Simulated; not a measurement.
## Band gap of GaN (model structure, from the alpha GeTe type, Fm-3m, No. 225) at several levels of theory

No measured value is used here.

```json
[
 {"level (code)": "PBE", "value (eV)": "0.42", "cell (Å³/atom)": "9.72"},
 {"level (code)": "PBEsol", "value (eV)": "0.55", "cell (Å³/atom)": "9.39"},
 {"level (code)": "PBE-D3(BJ)", "value (eV)": "0.57", "cell (Å³/atom)": "9.49"},
 {"level (code)": "r²SCAN", "value (eV)": "___", "cell (Å³/atom)": "9.37"},
 {"level (code)": "PBE0", "value (eV)": "2.64", "cell (Å³/atom)": "9.37"}
]
```

Question: Fill in the missing entries.

Answer: 
- r²SCAN, value (eV): 1.17

Computed values are for a static lattice. Levels without +SOC have no spin–orbit coupling; where heavier elements are present it shifts gaps, mostly down, and can invert bands.  PBE, PBEsol, PBE-D3(BJ), r²SCAN, PBE0: the gap is read on the k mesh or supercell of the run alone and can be too large. PBE0: hybrids on metals are sensitive to the k mesh and can open a false gap. Values are at the level's own relaxed cell; PBE0 at the r²SCAN cell. K meshes differ between the levels. The program's density-functional and Hartree–Fock values are scalar-relativistic unless marked +SOC, with PAW data made under PBE.

A model structure was made by putting elements into a prototype or built by hand; it is no filed structure, need not be a known phase, and can be a saddle point held by its symmetry.
